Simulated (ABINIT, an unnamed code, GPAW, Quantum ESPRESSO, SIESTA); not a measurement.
One structure in several programs: HfC (P1, 2 atoms in the cell)

Self-consistent single point.

```
CELL_PARAMETERS angstrom
      0.00000     2.31714     2.31714
      2.31714     0.00000     2.31714
      2.31714     2.31714     0.00000
ATOMIC_POSITIONS crystal
  Hf 0.99959 0.00199 0.00347
  C  0.50041 0.49801 0.49654
```

Shared settings, as the unnamed code writes them: kpoints.mp_grid.grid = 5 5 5; scf.occupations.method = gaussian; scf.occupations.width = 0.0073 Ry. Potentials and cutoffs stand in the table.

```json
[
 {"code": "ABINIT", "model": "PBE, norm-conserving pseudopotentials (PseudoDojo nc-sr-05 PBE standard)", "pressure (GPa)": "3.57", "largest force (eV/Å)": "0.064", "cutoff": "1116 eV"},
 {"code": "GPAW", "model": "PBE, GPAW PAW datasets PBE (gpaw-data 1.0.1)", "pressure (GPa)": "–", "largest force (eV/Å)": "0.077", "cutoff": "950 eV"},
 {"code": "unnamed code", "model": "PBE, default PAW files", "pressure (GPa)": "3.07", "largest force (eV/Å)": "0.059", "cutoff": "default"},
 {"code": "Quantum ESPRESSO", "model": "PBE, GBRV 1.5 ultrasoft (PBE) pseudopotentials", "pressure (GPa)": "3.06", "largest force (eV/Å)": "0.071", "cutoff": "40 Ry"},
 {"code": "SIESTA", "model": "GGA PBE, numerical atomic orbitals DZP, PseudoDojo PBE standard norm-conserving potentials (rewritten from UPF to PSML)", "pressure (GPa)": "2.78", "largest force (eV/Å)": "0.090", "cutoff": "grid 300 Ry"}
]
```

A dash marks a value that a program does not give, or that is left out as unsure.

On the unnamed code's run: spin-orbit coupling is off.

The spread over the programs that give each value: pressure within 0.79 GPa; largest force within 0.031 eV/Å.

SIESTA uses small atom-centred bases, whose incompleteness enters pressures, forces and empty levels differently from a plane-wave cutoff. The unnamed code's pressure is given at a fixed set of plane waves, as the other plane-wave codes print theirs; with its correction for the finite basis it is 3.31 GPa (the shift of 0.23 GPa shows how far the cutoff is from converged). The pressure of GPAW is left out: its cutoff lies under the one at which its stress was checked.

On the base mesh (10 10 10) the same programs gave: the unnamed code pressure 2.50 GPa; Quantum ESPRESSO pressure 2.47 GPa; ABINIT pressure 2.98 GPa; SIESTA pressure 2.28 GPa.

The forces depend on the mesh far more: in the unnamed code, the x component of the force on Hf has a size of 0.05 eV/Å on the 5 5 5 mesh and 0.20 eV/Å on the base mesh. The table's forces are thus far from converged and much too small in the unnamed code, and the programs differ on them by up to 0.031 eV/Å: the table compares the programs at equal settings only.

The starting cell comes from a database of computed structures (which also holds hypothetical and non-ambient phases and stackings), without a prior relaxation at this level. Its atoms were displaced at random from the sites of space group no. 225.

Left out of this page: CP2K (on another mesh); Elk (not drawn, or without a comparable value).

Keys are those of the unnamed code.
